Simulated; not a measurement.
# A computed series for Mn3GaN: magnetic orders

Take Mn3GaN in the anti-perovskite structure (space group Pm-3m, No. 221; ferromagnetic) as the base.

```
Mn3GaN
1.0
    3.72253     0.00000     0.00000
    0.00000     3.72253     0.00000
    0.00000     0.00000     3.72253
Mn Ga N
3 1 1
Cartesian
  1.86126   1.86126   0.00000
  0.00000   1.86126   1.86126
  1.86126   0.00000   1.86126
  0.00000   0.00000   0.00000
  1.86126   1.86126   1.86126
```

Each order is relaxed in cell and atoms; arrows give the starting signs on the magnetic atoms.

Computed with PBEsol (PAW; 420 eV plane waves; no spin-orbit coupling).

Notes on the quantities. space group: of the atoms, moments ignored.

| case | volume per atom | space group |
|---|---|---|
| base | 10.32 Å³ | Pm-3m (No. 221) |
| non-magnetic | 10.22 Å³ | Pm-3m (No. 221) |
| ↑↓↑↓↑↓ start, q = (1/2, 1/2, 1/2), 10 atoms | 10.42 Å³ | R-3m (No. 166) |
| ↑↓↑↓↑↓ start, q = (0, 1/2, 1/2), 10 atoms | 10.43 Å³ | Amm2 (No. 38) |

Other magnetic orders, which the real material may have, were not ruled out. No phonon test of stability was made. Spin-polarised in the final run: base, ↑↓↑↓↑↓ start, q = (1/2, 1/2, 1/2), 10 atoms and ↑↓↑↓↑↓ start, q = (0, 1/2, 1/2), 10 atoms; the other runs are not.
